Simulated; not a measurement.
# (Ga,In)P: Ga7InP8

A 16-atom cell of (Ga,In)P started in the zinc blende structure, site fractions Ga 0.875, In 0.125, short-range order -0.14 in the first shell of the mixed sites (0 is random, a negative value favours unlike neighbours), space group F-43m at the end, an ordered arrangement that its symmetry holds.

The mixing enthalpy is taken against the end members in the zinc blende type, relaxed in the same cell and mesh.

Level of theory: PBE (plane waves to 420 eV, PAW). No spin–orbit coupling; PBE gaps are too small against experiment. Its k-point mesh 4×4×4, Fermi–Dirac width 0.01 eV.

* **volume per atom**: 21.54 Å³
* **Ga–P bonds**: 2.396 Å on average, from 2.378 to 2.410 (28)
* **In–P bonds**: 2.508 Å on average, from 2.508 to 2.508 (4)
* **mixing enthalpy per site of the mixed sublattice**: 31 meV
* **departure of the mean lattice parameter from Vegard's line**: under 0.15 %, inside the noise of the relaxations
* **PBE gap over the mesh and listed points off it**: 1.21 eV

```yaml
crystal:
  lattice:
    - [0.00000, 5.56463, 5.56463]
    - [5.56463, 0.00000, 5.56463]
    - [5.56463, 5.56463, 0.00000]
  atoms:
    - { symbol: Ga, position: [0.00005, 0.00005, 0.99995] }
    - { symbol: In, position: [0.00000, 0.00000, 0.50000] }
    - { symbol: Ga, position: [0.00005, 0.49995, 0.99995] }
    - { symbol: Ga, position: [0.00005, 0.49995, 0.50005] }
    - { symbol: Ga, position: [0.49995, 0.00005, 0.99995] }
    - { symbol: Ga, position: [0.49995, 0.00005, 0.50005] }
    - { symbol: Ga, position: [0.50000, 0.50000, 0.00000] }
    - { symbol: Ga, position: [0.49995, 0.49995, 0.50005] }
    - { symbol: P, position: [0.13011, 0.13011, 0.10966] }
    - { symbol: P, position: [0.13011, 0.13011, 0.63011] }
    - { symbol: P, position: [0.12489, 0.62504, 0.12504] }
    - { symbol: P, position: [0.13011, 0.60966, 0.63011] }
    - { symbol: P, position: [0.62504, 0.12489, 0.12504] }
    - { symbol: P, position: [0.60966, 0.13011, 0.63011] }
    - { symbol: P, position: [0.62504, 0.62504, 0.12504] }
    - { symbol: P, position: [0.62504, 0.62504, 0.62489] }
```
